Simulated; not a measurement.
# A self-consistent single point of KMgF₃ (P1, 5 atoms in the cell) with the unnamed code

Level of theory: HSE06, PAW files made with PBE (plane waves; the unnamed code).

The input file:

Unnamed-code input:
```yaml
# KMgF3
crystal:
  lattice:
    - [3.978470, 0.000000, 0.000000]
    - [0.000000, 3.978470, 0.000000]
    - [0.000000, 0.000000, 3.978470]
  atoms:
    - { symbol: K, position: [0.497721, 0.502443, 0.494623] }
    - { symbol: Mg, position: [0.003397, 0.003301, 0.005904] }
    - { symbol: F, position: [-0.007254, 0.518783, 0.006933] }
    - { symbol: F, position: [0.495099, -0.003308, -0.009614] }
    - { symbol: F, position: [0.011037, -0.021219, 0.502154] }
basis:
  ecutwfc: 420.0
kpoints:
  mp_grid: { grid: [4, 4, 4] }
hamiltonian:
  xc: hse06
  pseudopotentials: { paw: { folder: ./paw }, kind: paw }
scf:
  occupations: { method: fixed }
output:
  forces: true
  eigenvalues: true
  stress: true
```

The program printed (abridged):

```
WARN output.stress: scf.convergence.dr2_threshold = 1e-7 eV (the SCF's general default) is looser than the 5e-10 eV advised for a printed stress (1e-10 eV for …
WARN output.stress: scf.exx.energy_threshold = 1e-6 eV is looser than the 5e-8 eV advised for a stress under a hybrid functional (1e-8 eV for each atom of the …
WARN dft: RAYON_NUM_THREADS=1 ignored (pool sized by the plan → 1); use --threads N
Pseudopotentials: kind: paw
Pseudopotential: K, paw, valence charge 9
Pseudopotential: Mg, paw, valence charge 10
Pseudopotential: F, paw, valence charge 7
davidson cushion auto → on  (no smearing: the cushion is to keep the highest requested band from converging to the state above it …
Crystal: 5 atoms, lattice volume = 62.972 Å³
Basis set: ecut = 420 eV, 1237 PW (Γ), exchange–correlation on 54×54×54 points (8 copies of the dense FFT grid, shifted against one another)
Bands: 25, of which v1, the nominal top of the filled ones, is band 20 counted from 1 (19 counted from 0)
Symmetry: 1 space group operations
Space group: P1 (ITA 1), of the structure as read, at distance tolerance 4.0e-5 Å
k-points: 36 of 64 (time reversal used)
PAW frozen core: K, regenerated for the run's functional, and the local potential with it
PAW frozen core: Mg, regenerated for the run's functional, and the local potential with it
PAW frozen core: F, regenerated for the run's functional, and the local potential with it
Initial density: superposition of atomic densities (chi_scale 0.1, normalization cell, long waves kept (reshape's long-wave potential 0.00 eV rms))
Initial wavefunctions: pseudopotential atomic-orbital guess
Eigensolver: davidson
Functional: x = pbe(κ = 0.804, μ = 0.2195149727645171), c = pbe(β = 0.06672455060314922), warm-up for x = pbe(κ = 0.804, μ = 0.2195149727645171) + 0.25 (exact − pbe) at short range (hse, ω = 0.20786987370883472 Å⁻¹), c = pbe(β = [...]
   [... inner SCF lines left out ...]
SCF 1 stopped early in 5 iterations: F = -5894.631517 eV  dr2 = 3.91e-4
Functional: x = pbe(κ = 0.804, μ = 0.2195149727645171) + 0.25 (exact − pbe) at short range (hse, ω = 0.20786987370883472 Å⁻¹), c = pbe(β = 0.06672455060314922); HSE06 as pw.x's `hse` composes it (authors' and Libxc's form: `xc: wpbeh`)
Exchange kernel: α = 0.2500, screened, ω = 0.2079 Å⁻¹, Wigner–Seitz truncation, v(0) = 1034.3154 eV·Å³, q-mesh 4×4×4, nearest image of the exchange supercell L = 15.91 Å, pair-density grid 20×20×20, without the augmentation charges, whose exchange [...]
SCF 2 stopped early in 5 iterations: F = -5895.479054 eV  dr2 = 2.90e-6
hybrid outer 1: dexx = +8.488e-3 eV, tail = 5.19e-5 eV
Exchange kernel: α = 0.2500, screened, ω = 0.2079 Å⁻¹, Wigner–Seitz truncation, v(0) = 1034.3154 eV·Å³, q-mesh 4×4×4, nearest image of the exchange supercell L = 15.91 Å, pair-density grid 20×20×20, without the augmentation charges, whose exchange [...]
SCF 3 converged in 4 iterations: F = -5895.479279 eV  dr2 = 1.34e-9
hybrid outer 2: dexx = +6.763e-7 eV, tail = 2.78e-8 eV, Δε = 2.99e-3 eV (about 1.02e-4 eV left of the loop's levels), ΔF = 5.65e-3 eV/Å (tail 8.92e-4)
the search or the solves at the SCF's close seem to have found levels that the self-consistency loop had missed (the run counts 3) …
hybrid SCF converged: 2 outer / 9 inner (+5 warm-up), last move |dexx| = 6.76e-7 eV, tail = 2.78e-8 eV
Stability not checked (fock_operator)
Free energy (F): -5895.479279 eV
Frozen-core exchange: fock
Harris-Foulkes:  -5895.479279 eV  (|F-HF|=7.60e-10)
Internal energy: -5895.479279 eV  (E = F + TS)
E sigma→0 (E₀):  -5895.479279 eV
Fermi energy:    1.192578 eV
--- Per-component energies (eV) ---
  E_band       = -599.573808
  E_kinetic    = 930.721727
  E_local      = -3842.680638  (includes V_loc(G=0)·N_el)
  E_nonlocal   = 464.067176
  E_hartree    = 1374.071533
  E_xc         = -317.778187
  E_vxc        = -397.832132  (∫ρ·V_xc dr)
  E_exx        = -156.464169  (= α·E_x^exact, valence–valence)
  E_paw        = -1622.777299  (= ΣΔE_a)
  E_vpaw       = -189.067577  (= ΣTr[D̂ρ^β])
  E_aug_tail   = 0.001904  (compensation charges beyond the density's cutoff)
  E_ewald      = -2724.374724
  E_core_change = -0.266602  (= ΣΔE_core)
  E_smearing   = -0.000000  (= −TS)
  E_closure    = -0.000001  (closes the sum)
  Σ components = -5895.479279   (vs F -5895.479279, Δ=9.09e-13)
--- Forces (eV/Å), atoms counted from 1 ---
  atom   1  K      0.03967561    -0.01406305     0.08150695
  atom   2  Mg    -0.23966852     0.26745680    -0.20029157
  atom   3  F      0.03134387    -0.97062986    -0.03672702
  atom   4  F      0.32789619     0.26242768     0.13878811
  atom   5  F     -0.15918913     0.45426030     0.01663958
  max |Σ_I F_I| component: 5.48e-4 eV/Å
--- Stress (GPa, compression-positive) ---
        1.917503       0.023517       0.021974
        0.023517       2.125161       0.045532
        0.021974       0.045532       1.856698
  P = ⅓ Tr σ = 1.9665 GPa (19.665 kbar)
  The stress holds the Pulay correction. Without it, at fixed plane waves, as pw.x and ABINIT print it: P = 1.8499 GPa
--- Band table (eV; the first three rows and the last of 36) ---
  k-point 0: bands = ["-73.4227", "-38.3419", "-38.3402", "-38.3396", "-25.8546", "-20.5269", "-19.8468", "-19.8306", "-8.0067", "-8.0052", "-8.0041", "-1.3138", "-1.3044", "-1.2926", "0.4955", "0.5019", "0.5123", "0.8529", "0.8685", "0.8947", [...]
  k-point 1: bands = ["-73.4227", "-38.3433", "-38.3417", "-38.3401", "-25.8382", "-20.4581", "-19.9073", "-19.8380", "-7.9898", "-7.9739", "-7.9709", "-1.3235", "-1.2397", "-1.1381", "0.2551", "0.3499", "0.4058", "0.5101", "0.7528", "0.7662", [...]
  k-point 2: bands = ["-73.4227", "-38.3470", "-38.3416", "-38.3400", "-25.8216", "-20.3685", "-20.0001", "-19.8340", "-7.9733", "-7.9405", "-7.9384", "-1.2592", "-1.1632", "-0.8788", "-0.3166", "0.0745", "0.2845", "0.4775", "0.6373", "0.6473", [...]
  k-point 35: bands = ["-73.4227", "-38.3488", "-38.3471", "-38.3465", "-25.7840", "-20.0158", "-20.0130", "-19.9999", "-8.2088", "-8.2075", "-8.2061", "-2.8142", "-0.5663", "-0.5629", "-0.5468", "0.0743", "0.0979", "1.1683", "1.1716", "1.1926", [...]
```

The run converged, with 14 iterations in all over 3 SCF loops.

The starting cell comes from a database of computed structures (which also holds hypothetical and non-ambient phases and stackings), without a prior relaxation at this level. Its atoms were displaced at random from the sites of space group no. 221. The unnamed code's pressure includes its estimate of the finite-basis (Pulay) stress.

Cost on one core of a shared machine: roughly 60 s.
